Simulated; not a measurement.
Consider CuCl in the zinc blende structure (space group F-43m, No. 216; a = 5.424 Å). Axes: x, y, z lie along the cube axes.

It is then changed as follows: biaxial strain +0.29 %, plane normal [110], relaxed out of plane (Cartesian); in-plane vectors clamped, the third vector and the atoms free.

Computed with an electronic-structure code, PBE, PAW, cutoff 420 eV, scalar-relativistic without spin-orbit coupling.

Q: Give the band edges at the high-symmetry points of the new zone, measured from its valence-band maximum.

A: 
```tsv
point	valence edge (eV)	conduction edge (eV)
Γ	0.00	0.52
X	-1.08	3.43
F₂	-0.86	4.17
Σ₀	-0.86	4.17
Y₀	-0.86	4.25
U₀	-0.86	4.25
R	-0.54	2.84
W	-0.78	5.02
S	-0.55	2.88
T	-1.08	3.43
```

The gap is 0.52 eV, direct at Γ.

A biaxial case was relaxed in a doubled cell and then solved in the primitive one. Whether these cells are dynamically stable was not tested. No Hubbard U is applied. All final runs are without spin polarisation. k-point labels follow each cell's own Brillouin zone.
